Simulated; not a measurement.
Consider the following.

```xyz
5
Lattice="3.9243 0.0000 0.0000 0.0000 3.9243 0.0000 0.0000 0.0000 4.0148" Properties=species:S:1:pos:R:3 pbc="T T T"
K      0.0000     0.0000     0.0000
Ta     1.9621     1.9621     2.0074
O      0.0000     1.9621     2.0074
O      1.9621     1.9621     0.0000
O      1.9621     0.0000     2.0074
```

No spin polarisation.

All numbers come from r2SCAN, PAW, 500 eV (spin-orbit coupling left out). Settings: 8×8×8 k-points, 0.05 eV Fermi–Dirac smearing.

Problem. Estimate the band gap.

Solution. 2.67 eV.

Problem. Predict the smallest direct gap.

Solution. 3.29 eV.

Problem. What is the computed gap character?

Solution. Indirect, A → Γ.

Problem. Predict the mean in-plane stress (compression positive).

Solution. +9.4 GPa.

With Ta present, leaving out spin-orbit coupling can change the band edges. The cells carry an imposed strain or load. No phonon test of stability was made. The cell was made from KTaO$_{3}$ in the cubic perovskite structure (space group Pm-3m, No. 221) by this change: biaxial strain −1.65 %, plane normal [001], relaxed out of plane.
